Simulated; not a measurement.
The starting structures come from a database of crystals and need not be the phases stable at ambient conditions.

 Where the default PAW files enter, the runs use the earlier of the program's two default sets.

By PBEsol, the system below comes out a metal.

Input:

```yaml
crystal:
  lattice:
    - [3.35453, 0.00000, 0.00000]
    - [0.00000, 5.47016, 0.00000]
    - [1.67727, 0.00000, 2.90511]
  atoms:
    - { symbol: Sb, position: [0.33333, 0.75000, 0.33333] }
    - { symbol: Sb, position: [0.66667, 0.25000, 0.66667] }
```

Space group of this cell: P6_3/mmc, hcp (Mg type), not antimony's ambient rhombohedral phase. The cell is taken as given; by PBEsol its mean pressure is -1.3 GPa.

Calculation: PBEsol (plane waves, PAW).

The current runs along the normal of the first two printed vectors; no spin-orbit coupling. Scaled by the factor s: the length along the current (ions clamped). Meshes 20×12×20 and 28×18 across the current in all rows.

```json
[
 {"s": "0.97", "mean pressure (GPa)": "0.8", "ballistic conductance per area (both spins) (× 10¹⁵ S/m²)": "?"},
 {"s": "1.00", "mean pressure (GPa)": "-1.3", "ballistic conductance per area (both spins) (× 10¹⁵ S/m²)": "1.26"},
 {"s": "1.03", "mean pressure (GPa)": "-3.0", "ballistic conductance per area (both spins) (× 10¹⁵ S/m²)": "1.18"}
]
```

Question: Take the slope of the ballistic conductance per area (both spins) against ln s from the two given rows, extrapolate to s = 0.97, and say what the run there gives.

Answer: Slope = (1.18 − 1.26) / ln 1.03 = -2.71 × 10¹⁵ S/m². The line gives 1.26 + (-2.71) × ln 0.97 = 1.34 × 10¹⁵ S/m². The run gives 1.33 × 10¹⁵ S/m², on the line to within about 0.01 × 10¹⁵ S/m², which is as fine as the rounded values can tell.
